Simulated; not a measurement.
# Hypothetical zinc blende TlBr, thickness series

Base system: TlBr in the zinc blende structure (space group F-43m, No. 216; a = 7.311 Å; a hypothetical phase, not in the database extracts checked). Axes: x, y, z lie along the cube axes.

Free-standing slabs (2 atom(s) a layer) normal to [110] with 15 Å of vacuum; in-plane cell held at bulk, atoms relaxed. The single layer started flat and stayed flat. In the slabs of 2, 4, 5, 6 and 7 layers some atoms moved far from their zinc blende sites, so these are rebuilt structures, and the gaps reflect the change of structure as well as the thickness.

Calculations: PBEsol/PAW, spin-orbit coupling left out.

Notes on the quantities. layer's space group: with vacuum.

```json
[
 {"change": "base", "layer's space group": "–", "band gap": "2.76 eV", "smallest direct gap": "2.91 eV", "gap character": "–"},
 {"change": "1 layer", "layer's space group": "Pmm2 (No. 25)", "band gap": "3.39 eV", "smallest direct gap": "3.50 eV", "gap character": "indirect, Z–U (43 % along) → Z"},
 {"change": "2 layers", "layer's space group": "Pmn2_1 (No. 31)", "band gap": "3.50 eV", "smallest direct gap": "3.70 eV", "gap character": "indirect, k = (0.286, 0, 0) in the run's primitive reciprocal basis → Γ"},
 {"change": "3 layers", "layer's space group": "Pmm2 (No. 25)", "band gap": "3.06 eV", "smallest direct gap": "3.19 eV", "gap character": "indirect, Γ–X (43 % along) → Z"},
 {"change": "4 layers", "layer's space group": "Pmn2_1 (No. 31)", "band gap": "2.69 eV", "smallest direct gap": "2.88 eV", "gap character": "indirect, k = (0.429, 0, 0) in the run's primitive reciprocal basis → Γ"},
 {"change": "5 layers", "layer's space group": "Pmm2 (No. 25)", "band gap": "2.90 eV", "smallest direct gap": "2.94 eV", "gap character": "indirect, Γ–X (40 % along) → Γ"},
 {"change": "6 layers", "layer's space group": "Pmn2_1 (No. 31)", "band gap": "2.35 eV", "smallest direct gap": "2.56 eV", "gap character": "indirect, k = (0.429, 0, 0) in the run's primitive reciprocal basis → Γ"},
 {"change": "7 layers", "layer's space group": "Pmm2 (No. 25)", "band gap": "2.37 eV", "smallest direct gap": "2.58 eV", "gap character": "indirect, X → Z"}
]
```

Spin-orbit coupling, missing from the scalar runs, can matter with Tl. Whether these cells are dynamically stable was not tested. Labels are those of the standard path for the cell's own space group.
